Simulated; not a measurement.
Effect of uniaxial strain ε_yy = −0.94 % on Te

Consider Te (space group P3_121, No. 152; a = 4.5209 Å, c = 5.9543 Å; made of chains). Axes: x lies along a and z along c of the hexagonal cell.

It is then changed as follows: uniaxial strain ε_yy = −0.94 %, all other strain components held at zero; the atoms relax in the strained cell.

All numbers come from PBE/PAW, no spin-orbit coupling. Γ-centred 9×9×6 mesh, Fermi–Dirac width 0.05 eV.

```json
[
 {"quantity": "volume per atom", "base": "35.13 Å³", "changed": "34.80 Å³", "shift": "-0.33 Å³"},
 {"quantity": "shortest interatomic distance", "base": "2.889 Å", "changed": "2.891 Å", "shift": "+0.002 Å"},
 {"quantity": "energy relative to the base (free energy F)", "base": "0 meV/atom", "changed": "+0.3 meV/atom", "shift": "+0.3 meV/atom"},
 {"quantity": "pressure (mean of the normal stresses, compression positive)", "base": "0.00 GPa", "changed": "0.19 GPa", "shift": "+0.19 GPa"},
 {"quantity": "band gap (uncertain: the edges found look like a band crossing or inverted bands; the changed cell)", "base": "0.23 eV", "changed": "0.20 eV", "shift": "-0.03 eV"},
 {"quantity": "largest internal atomic displacement", "base": "–", "changed": "0.012 Å", "shift": "–"},
 {"quantity": "stress (xx, yy, zz, yz, xz, xy; compression positive)", "base": "–", "changed": "(0.06, 0.30, 0.20, -0.11, 0.00, 0.00) GPa", "shift": "–"}
]
```

Spin-orbit coupling, missing from the scalar runs, can matter with Te. Whether these cells are dynamically stable was not tested. No dispersion term is included, though the crystal is made of layers, chains or molecules, so its spacings can come out too wide. The zero or small gap of Te can change with the level of theory.
